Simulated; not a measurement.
Results of PBE0 (plane waves, PAW) for rock-salt LaN.

Settings: plane-wave cutoff 460 eV, 8×8×8 k mesh, Fermi–Dirac smearing 0.05 eV, scalar-relativistic PAW data made under PBE.

Cell (measured lattice):

Space group Fm-3m (No. 225); a = 5.305 Å, b = 5.305 Å, c = 5.305 Å, α = 90.00°, β = 90.00°, γ = 90.00°

```tsv
atom	site	symmetry	x	y	z
La	4a	m-3m	0.0000	0.0000	0.0000
N	4b	m-3m	0.5000	0.5000	0.5000
```
(The calculation used a cell of 2 atoms; values per cell refer to that cell.)

Question: What does this level give for the band gap and Γ–Γ gap?

Answer: 
band gap: 1.46 eV (on the SCF k mesh)
Γ–Γ gap: 4.81 eV

Note: cell and atoms aren't relaxed at this level (pressure -1.2 GPa).

Spin–orbit coupling is not included.

Static lattice: no zero-point or thermal effects.

The result took around 110 core-seconds (rough).
